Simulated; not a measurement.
Density of states of a (111) slab of Cd (cut from a parent of space group no. 194; 12 atoms in the cell).

```
Cd
1.0
    5.17649     0.00000     0.00000
   -2.58824     6.13087     0.00000
    0.00000     0.00000    17.89040
Cd
12
Direct
  0.78263   0.23193   0.27948
  0.68445   0.70223   0.31957
  0.25293   0.17253   0.35967
  0.15474   0.64282   0.39976
  0.72323   0.11312   0.43986
  0.62504   0.58341   0.47995
  0.19352   0.05371   0.52005
  0.09534   0.52401   0.56014
  0.66382   0.99430   0.60024
  0.56563   0.46460   0.64033
  0.13411   0.93489   0.68043
  0.03593   0.40519   0.72052
```

Method: PBE, PAW files (plane waves).

SCF settings: kpoints.mp_grid.grid = 5 4 1; hamiltonian.xc = pbe; hamiltonian.pseudopotentials = {kind: paw} (the program's default PAW files); scf.occupations.method = cold; scf.occupations.width = 0.1 eV; efield.axis = 3; efield.dipole_correction = true. Keys of the DOS step: output.dos.nscf_kmesh.grid = 5 4 1.

The starting cell comes from a database of computed structures (which also holds hypothetical and non-ambient phases and stackings), without a prior relaxation at this level. The slab is cut from that crystal, and its faces are unrelaxed. Its lattice was rescaled in the plane by a random factor within 2.5 % of one.

Total DOS (both spins), as means of the tabulated values in each energy bin; the zero is the program's Fermi level or highest filled level, and the curve is cut to this window:

```
E (eV) | states/eV/cell
    -7.80 | #### 0.84
    -7.40 | ##### 1.05
    -7.00 | ######## 1.46
    -6.60 | ####### 1.41
    -6.20 | ############ 2.23
    -5.80 | ######## 1.51
    -5.40 | ################## 3.47
    -5.00 | ######## 1.60
    -4.60 | ############## 2.76
    -4.20 | ############### 2.87
    -3.80 | ######################## 4.64
    -3.40 | ################# 3.26
    -3.00 | ################ 3.16
    -2.60 | ################# 3.30
    -2.20 | ################ 3.08
    -1.80 | ########################### 5.20
    -1.40 | ######################## 4.72
    -1.00 | #################### 3.91
    -0.60 | ########################### 5.23
    -0.20 | ######################### 4.88
     0.20 | ############################## 5.81
     0.60 | ############################# 5.62
     1.00 | ########################### 5.24
```

The bins on either side of zero hold 4.88 and 5.81 states/eV/cell, so the slab is metallic. The 5 × 4 × 1 k-mesh is coarse for a metal's DOS: the jumps from one bin to the next are largely due to the mesh, and only the broad rise of the curve is meaningful.

Keys are those of the program.
